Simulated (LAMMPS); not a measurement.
LAMMPS 22 Jul 2025, classical MD, Stillinger-Weber (GaN.sw): GaN, 2744 atoms.

| Property | Result |
|---|---|
| task | MD, nve |
| potential | Stillinger-Weber, GaN.sw |
| copies of the repeat unit | 7×7×7 |
| shape (slab and sphere leave vacuum in the box) | bulk |
| steps | 2000 |
| timestep | 1 fs |
| thermo | 50 |
| newton | on (default) |
| atom_modify sort (bins of 2 Å where set) | 1000 (default) |
| comm_style | brick (default) |
| box | 22.3 × 38.7 × 36.3 Å |
| start | generated wurtzite lattice, warmed in an untimed run |

All runs start from one configuration, warmed at this fixed volume for 1000 steps under a thermostat at 300 K. The run at a skin of 2 Å has a mean temperature of 296 K and a mean pressure of 2.0 GPa.

Each setting ran once; only counts and results are compared.

With neigh_modify every 1 delay 0 check yes, skins of 0.1, 0.3, 0.5, 1, 1.5, 2, 3 Å were run. Further schedules:
- skin 0.3 Å, every 10 delay 0 check yes
- skin 2 Å, every 1 delay 10 check yes
- skin 0.3 Å, every 20 delay 0 check no
- skin 1 Å, every 20 delay 0 check no
- skin 2 Å, every 20 delay 0 check no
- skin 1 Å, every 100 delay 0 check no
- skin 1 Å, every 1 delay 10 check yes

A schedule rebuilds too seldom if it shows a dangerous build, rebuilds less often than the check at every step does at that skin, or fails.

Task: Name the settings that rebuild less often than the motion of the atoms asks.

Result: With the check at every step the rebuilds are 636 at 0.1 Å, 209 at 0.3 Å, 74 at 0.5 Å, 0 at 1 Å, 0 at 1.5 Å, 0 at 2 Å, 0 at 3 Å. Too seldom: skin 0.3 Å, every 10 delay 0 check yes; skin 0.3 Å, every 20 delay 0 check no.

```
setting                                 rebuilds  dangerous builds  list entries an atom  change of the total energy (meV/atom)
--------------------------------------  --------  ----------------  --------------------  -------------------------------------
skin 0.1 Å, every 1 delay 0 check yes        636                 —                  17.0                            under 0.001
skin 0.3 Å, every 1 delay 0 check yes        209                 —                  18.0                            under 0.001
skin 0.5 Å, every 1 delay 0 check yes         74                 —                  25.8                            under 0.001
skin 1 Å, every 1 delay 0 check yes            0                 —                  26.1                            under 0.001
skin 1.5 Å, every 1 delay 0 check yes          0                 —                  39.8                            under 0.001
skin 2 Å, every 1 delay 0 check yes            0                 —                  49.1                            under 0.001
skin 3 Å, every 1 delay 0 check yes            0                 —                  94.9                            under 0.001
skin 0.3 Å, every 10 delay 0 check yes       189               178                  18.0                            under 0.001
skin 2 Å, every 1 delay 10 check yes           0                 0                  49.1                            under 0.001
skin 0.3 Å, every 20 delay 0 check no        100       not counted                  18.0                            under 0.001
skin 1 Å, every 20 delay 0 check no          100       not counted                  26.1                            under 0.001
skin 2 Å, every 20 delay 0 check no          100       not counted                  49.1                            under 0.001
skin 1 Å, every 100 delay 0 check no          20       not counted                  26.1                            under 0.001
skin 1 Å, every 1 delay 10 check yes           0                 0                  26.1                            under 0.001
```

Where the energy changes as in the checked runs, the late rebuilds cost nothing that shows in this run. List entries are as LAMMPS prints them (Ave neighs/atom).
